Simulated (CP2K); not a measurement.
A user runs CP2K on K₃BrCl₂ (P1, 6 atoms in the cell) and asks whether the run is sound. The aim is a self-consistent single point with DFT PBEsol, GPW, DZVP-MOLOPT-PBE-GTH basis, GTH-PBE potentials (POTENTIAL_UZH).

Cell that was meant: a = 4.5216 Å, b = 4.5216 Å, c = 11.0913 Å, α = 90.00°, β = 90.00°, γ = 120.00°.

Part of the input:

```
  &END DFT
  &SUBSYS
    &CELL
      A [bohr] 4.52161951 0.00000000 0.00000000
      B [bohr] -2.26080975 3.91583756 0.00000000
      C [bohr] 0.00000000 0.00000000 11.09132986
      PERIODIC XYZ
    &END CELL
    &COORD
      SCALED
      K        0.00220500    -0.00985300     0.50138500
      K        0.33387600     0.65753300     0.17654600
      K        0.64255900     0.32081500     0.81693200
      Br      -0.00397400     0.01466900     0.00802000
      Cl       0.35464400     0.68681300     0.65869200
      Cl       0.67069000     0.33002300     0.33842500
    &END COORD
    &KIND K
      BASIS_SET DZVP-MOLOPT-PBE-GTH-q9
```

Log, with long lists cut:

```
 GLOBAL| Method name                                                        CP2K
   [... lines left out ...]
                           48                48.000                        1.000

 Number of electrons:                                                         48
 Number of occupied orbitals:                                                 24
 Number of molecular orbitals:                                                33

 Number of orbital functions:                                                 81
 Number of independent orbital functions:                                     81
 SCF WAVEFUNCTION OPTIMIZATION

  Step     Update method      Time    Convergence         Total energy    Change
     1 NoMix/Diag. 0.20E+00      -    17.10447007      -138.4288760924 -1.38E+02
     2 Broy./Diag. 0.20E+00      -     0.33380202      -121.9314402063  1.65E+01
     3 Broy./Diag. 0.20E+00      -     0.69362299      -121.8959620693  3.55E-02
     4 Broy./Diag. 0.20E+00      -     0.38506110      -121.9110792493 -1.51E-02
     5 Broy./Diag. 0.20E+00      -     0.06124402      -121.9273933720 -1.63E-02
     6 Broy./Diag. 0.20E+00      -     0.06062699      -121.8793099395  4.81E-02
   [... 8 lines left out ...]
    15 Broy./Diag. 0.20E+00      -     0.00000481      -121.8663848898 -2.27E-06
    16 Broy./Diag. 0.20E+00      -     0.00000169      -121.8663856830 -7.93E-07
    17 Broy./Diag. 0.20E+00      -     0.00000081      -121.8663865197 -8.37E-07
    18 Broy./Diag. 0.20E+00      -     0.00000004      -121.8663867408 -2.21E-07
  *** SCF run converged in    18 steps ***

  Overlap energy of the core charge distribution:               0.00003077623137
  Self energy of the core charge distribution:               -276.23412142388560
  Core Hamiltonian energy:                                     84.05019484682079
  Hartree energy:                                              96.74376385305550
  Exchange-correlation energy:                                -26.42625479306255

  Total energy:                                              -121.86638674084051

                     Mulliken Population Analysis

 #  Atom  Element  Kind  Atomic population                           Net charge
       1     K        1         10.505626                             -1.505626
   [... lines left out ...]
 STRESS|                        x                   y                   z
 STRESS|      x        1.40202968390E+07  -1.65828804392E+05  -2.29766687718E+04
 STRESS|      y       -1.65828804392E+05   1.39039960708E+07   1.66816628700E+03
 STRESS|      z       -2.29766687718E+04   1.66816628700E+03   1.42508628844E+07
 STRESS| 1/3 Trace                                             1.40583852647E+07
```

Q: Can these results be used? Check the input.

A: The run is not sound. The fault is this: cell typed in Angstrom and read as bohr. 1 bohr is 0.529 Å, so a mix-up scales every length by 1.89 or 0.529 and the volume by 6.75 or 0.148. To fix it, give the lengths in the unit that the key or card expects. The run converged in 18 iterations without an error; against the sound input the free energy goes up by 28.9 eV/atom, the pressure goes from -0.03 to 1406 GPa and the largest force goes from 0.328 to 16.22 eV/Å.

An input that runs soundly differs in these lines (not the only fix; some lines may just follow from the change or write a value another way):
```diff
-      A [bohr] 4.52161951 0.00000000 0.00000000
-      B [bohr] -2.26080975 3.91583756 0.00000000
-      C [bohr] 0.00000000 0.00000000 11.09132986
+      A 4.52162000 0.00000000 0.00000000
+      B -2.26081000 3.91583800 0.00000000
+      C 0.00000000 0.00000000 11.09133000
```

With that input, the run converged in 29 iterations: free energy E − TS -3489.3807 eV; top of the valence band (on the code's own zero) 0.29 eV; gap on the k-point mesh 4.72 eV; pressure -0.03 GPa; largest force (vector length) 0.328 eV/Å (DFT PBEsol, GPW, DZVP-MOLOPT-PBE-GTH basis, GTH-PBE potentials (POTENTIAL_UZH)).

On the sound input: the starting cell comes from a database of computed structures (which also holds hypothetical and non-ambient phases and stackings), without a prior relaxation at this level. Its atoms were displaced at random from the sites of space group no. 164. Values carry the incompleteness of an atom-centred basis. The potentials were made for another functional than the one used.
